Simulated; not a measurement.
Starting structure for S on the (111) surface of silicon (2x1 π-bonded chains, buckling started the other way; a constructed slab, bottom: 2 H on 2 bottom sites), one in a cell of 52 Å², started at the site 'hollow Si over Si at depth 4.2 Å'.

```
CELL_PARAMETERS angstrom
      7.73575     0.00000     0.00000
      0.00000     6.69935     0.00000
      0.00000     0.00000    31.00000
ATOMIC_POSITIONS crystal
  Si 0.00000 0.00000 0.35909
  Si 0.50000 0.00000 0.35909
  Si 0.25000 0.50000 0.35909
  Si 0.75000 0.50000 0.35909
  Si 0.00000 0.33333 0.38456
  Si 0.50000 0.33333 0.38456
  Si 0.25000 0.83333 0.38456
  Si 0.75000 0.83333 0.38456
  Si 0.00000 0.33718 0.46036
  Si 0.50000 0.33718 0.46036
  Si 0.25000 0.82915 0.46124
  Si 0.75000 0.82915 0.46124
  Si 0.25000 0.16598 0.48307
  Si 0.75000 0.16598 0.48307
  Si 0.00000 0.66697 0.48922
  Si 0.50000 0.66697 0.48922
  Si 0.25000 0.16478 0.55788
  Si 0.75000 0.16478 0.55788
  Si 0.00000 0.66551 0.56753
  Si 0.50000 0.66551 0.56753
  Si 0.00000 0.01223 0.58651
  Si 0.50000 0.01223 0.58651
  Si 0.25000 0.48623 0.59004
  Si 0.75000 0.48623 0.59004
  Si 0.00000 0.13023 0.65930
  Si 0.50000 0.13023 0.65930
  Si 0.25000 0.33737 0.66151
  Si 0.75000 0.33737 0.66151
  Si 0.00000 0.83527 0.70252
  Si 0.50000 0.83527 0.70252
  Si 0.25000 0.66701 0.68496
  Si 0.75000 0.66701 0.68496
  H  0.00000 0.00048 0.31059
  H  0.50000 0.00048 0.31059
  H  0.25000 0.49986 0.31055
  H  0.75000 0.49986 0.31055
  S  0.50000 0.66701 0.76382
```

Method: PBE (plane waves to 420 eV, PAW).

Model: 37-atom slab, 12.2 Å thick at the start with caps and adatoms under the adsorbate (thin: gaps and levels are the slab's own), 3x3x1 mesh, Fermi-Dirac 0.01 eV, dipole correction, 20 atoms held, the rest relaxed; held to the start's symmetry, so lower structures may exist; spin-polarised, no spin-orbit, no U, no dispersion correction. Held atoms (counted from 1): 1, 2, 3, 4, 5, 6, 7, 8, 9, 10, 11, 12, 13, 14, 15, 16, 33, 34, 35, 36.

Problem. Which atoms move most when this structure relaxes, how far, and what energy is gained?

Solution. the energy falls by 0.93 eV; the adsorbate rearranged the host. The run ends with a moment of 0.0 μB a cell. At the end it is bonded to 3 Si. In PBE it is, or lies within 0.03 eV of, the lowest of the starts that converged. Moves over a fifth of the largest (Å, atoms counted from 1):

| atom | Δx | Δy | Δz |
|---|---|---|---|
| Si30 | 0.00 | 0.04 | -0.92 |
| S37 | 0.00 | 0.18 | -0.62 |
| Si29 | 0.00 | 0.21 | 0.59 |
| Si31 | 0.06 | 0.01 | 0.39 |
| Si32 | -0.06 | 0.01 | 0.39 |
| Si26 | 0.00 | 0.30 | -0.04 |

Path of the relaxation:

| step | E − E_final (eV) | largest force component (eV/Å) |
|---|---|---|
| 1 | 0.930 | 1.616 |
| 3 | 0.399 | 0.803 |
| 4 | 0.250 | 1.176 |
| 6 | 0.077 | 0.546 |
| 7 | 0.021 | 0.188 |
| 9 | 0.005 | 0.222 |
| 10 | 0.003 | 0.195 |
| 13 | 0.000 | 0.002 |
